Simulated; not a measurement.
**O on the 1x1 (111) surface of fcc Al, one in a 2x1 cell, started at the site 'bridge Al-Al (span 2.9 Å)'**

Computed with PBE (plane waves to 420 eV, PAW).

Model: 9-atom slab, 7.0 Å thick at the start under the adsorbate (thin: gaps and levels are the slab's own, and the adsorbate shifts the Fermi level even against the vacuum at the bare bottom face, by about 0.2 eV, so the near-zero change of the work function needn't hold for a thick crystal), 6x12x1 mesh, Fermi-Dirac 0.1 eV, dipole correction, 4 atoms held, the rest relaxed; symmetry of the start imposed; spin-polarised, no spin-orbit, no U, no dispersion correction. The starting moment vanished. At the end it is bonded to 3 Al. In PBE it is, or lies within 0.03 eV of, the lowest of the starts that converged.

```json
{
  "adsorption energy against ½ O2(g)": "-4.43 eV",
  "work_function_of_the_top_face": "4.04 eV",
  "change_of_the_work_function": "0.005 eV",
  "change_of_the_step_from_the_bottom_to_the_top_vacuum_level_against_the_clean_slab": "0.22 eV",
  "energy_released_by_relaxation": "1.47 eV",
  "height of the binding atom over the mean of the host atoms within 0.3 Å of the top one": "1.450 bohr",
  "magnetic_moment_of_the_cell": "0.00 μB",
  "nearest_host_atoms_of_the_binding_atom": "Al at 1.84 Å (two, periodic images of one another), Al at 1.86 Å",
  "largest_move_of_a_host_atom": "0.15 Å",
  "note": "in the relaxation the adsorbate left its starting site by 0.8 Å",
  "cost": "roughly 7 core-minutes"
}
```

A negative adsorption energy means that the adsorbate is more stable on the surface than in its reference.
